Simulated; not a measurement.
Consider a (10-10) superlattice of 6 layers of CdSe and 4 of CdTe (both in the wurtzite type), in-plane lattice that of CdTe; the cell holds Cd20Se12Te8 (CdTe held in this type, which need not be the stable form).

The numbers are results of PBE (plane waves to 420 eV, PAW), not measurements. Spin–orbit coupling is left out; with elements this heavy it can move edges by tenths of an eV. Its k-point mesh 5×3×1, Fermi–Dirac width 0.01 eV.

Q: Predict its period and gap.

A: 
| Item | Value |
|---|---|
| period | 37.51 Å |
| in-plane lattice vector | 4.675 Å |
| strain of bulk CdSe held on this lattice, in plane and along the normal | +6.66 and +7.14 %, then -6.32 % |
| PBE gap of the superlattice over the mesh and listed points off it | 0.13 eV |
